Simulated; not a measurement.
**How the band gap of CsCl-type TlI (high-temperature phase) moves with the method**

No measured value is used here.

| level (code) | value (eV) | cell (Å³/atom) |
|---|---|---|
| LDA | (withheld) | 37.18 |
| LDA+SOC | (withheld) | 37.18 |
| PBEsol+SOC | 0.69 (indirect) | 37.18 |
| r²SCAN+rVV10 | 1.92 | 36.63 |
| B3LYP (VWN-RPA form) | 2.76 | 37.18 |
| Hartree–Fock | 6.97 | 37.18 |

Question: Fill in the missing entries.

Answer: 
- LDA, value (eV): 1.48
- LDA+SOC, value (eV): 0.64 (indirect)

Computed values are for a static lattice. Spin–orbit coupling is included only where a level's name says +SOC; with heavier elements it mostly lowers gaps and can invert bands.  r²SCAN+rVV10: the gap is read on the k mesh or supercell of the run alone and can be too large. Values are at the measured cell; r²SCAN+rVV10 at the level's own relaxed cell. Cutoffs and k meshes differ between the levels. The program's density-functional and Hartree–Fock values are scalar-relativistic unless marked +SOC, with PAW data made under PBE.
